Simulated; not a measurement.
Ga2O3-ML monolayer (Ga2O3-ML a predicted or substrate-bound sheet, here free), on its own PBE lattice.

```xyz
5
Lattice="3.0651 0.0000 0.0000 -1.5326 2.6545 0.0000 0.0000 0.0000 22.8260" Properties=species:S:1:pos:R:3 pbc="T T T"
O      0.0000     1.7697     9.0971
Ga     1.5326     0.8848     9.7932
O      1.5326     0.8848    11.5894
Ga     0.0000     0.0000    12.8905
O      0.0000     1.7697    13.6162
```

Levels used, each named beside its values: PBE+D3(BJ) (plane waves to 420 eV, PAW); r2SCAN (plane waves to 500 eV, PAW); PBE+D3(BJ) with spin-orbit coupling (plane waves to 420 eV, PAW); HSE06 (plane waves to 420 eV, PAW). Geometries and values that name no level are of the first. Values not marked SOC have no spin–orbit coupling; PBE gaps are too small against experiment. Its k-point mesh 12×12×1, Fermi–Dirac width 0.01 eV. HSE06 ran on meshes of its own (9×9×1); its edges and gaps are taken over the mesh and over extra points off it, mostly where PBE has its edges. A dipole correction is on.

All levels ran on one geometry.

```csv
level,mesh,gap (eV)
PBE,12×12×1,1.45
r2SCAN,12×12×1,1.88
HSE06,9×9×1,2.88
PBE+SOC,12×12×1,1.44
```

How far does spin–orbit coupling split the edges at K?

The top two valence levels by 6 meV, the lowest two conduction levels by 32 meV (PBE+SOC).
